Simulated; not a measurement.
# Response to strain in Fe

Base system: Fe in the hcp (Mg type) structure (space group P6_3/mmc, No. 194; a = 2.430 Å, c = 3.844 Å; not spin-polarised; a cell from a computed database, its experimental status unchecked; relaxed with 0.1 eV smearing). Axes: x lies along a and z along c of the hexagonal cell.

Strains are applied to the cell and any free atomic positions relax; under biaxial strain the out-of-plane vector relaxes too; under stress the whole cell relaxes.

Method: PBEsol, no spin-orbit coupling.

Notes on the quantities. pressure: mean of the normal stresses, compression positive.

```json
[
 {"change": "base", "shortest interatomic distance": "2.379 Å", "pressure": "0.0 GPa", "space group": "P6_3/mmc (No. 194)"},
 {"change": "biaxial strain −2.28 %, plane normal [001]", "shortest interatomic distance": "2.374 Å", "pressure": "12.4 GPa", "space group": "P6_3/mmc (No. 194)"},
 {"change": "biaxial strain +3.56 %, plane normal [001]", "shortest interatomic distance": "2.382 Å", "pressure": "-13.8 GPa", "space group": "P6_3/mmc (No. 194)"},
 {"change": "biaxial strain +3.74 %, plane normal [001]", "shortest interatomic distance": "2.383 Å", "pressure": "-14.3 GPa", "space group": "P6_3/mmc (No. 194)"},
 {"change": "isotropic strain +5.75 %", "shortest interatomic distance": "2.516 Å", "pressure": "-36.6 GPa", "space group": "P6_3/mmc (No. 194)"},
 {"change": "uniaxial strain ε_xx = −5.62 %", "shortest interatomic distance": "2.293 Å", "pressure": "22.1 GPa", "space group": "Cmcm (No. 63)"},
 {"change": "uniaxial stress, 5 GPa compression along x", "shortest interatomic distance": "2.378 Å", "pressure": "–", "space group": "Cmcm (No. 63)"}
]
```

Beyond what the load breaks, stability against distortions was not tested. Starting moments died away, wholly or in part, for the base; another magnetic solution may exist. The final runs are not spin-polarised. Fe has a high density of states at the Fermi level and may be magnetic at this level. This is not the structure that Fe has at room temperature and ambient pressure.
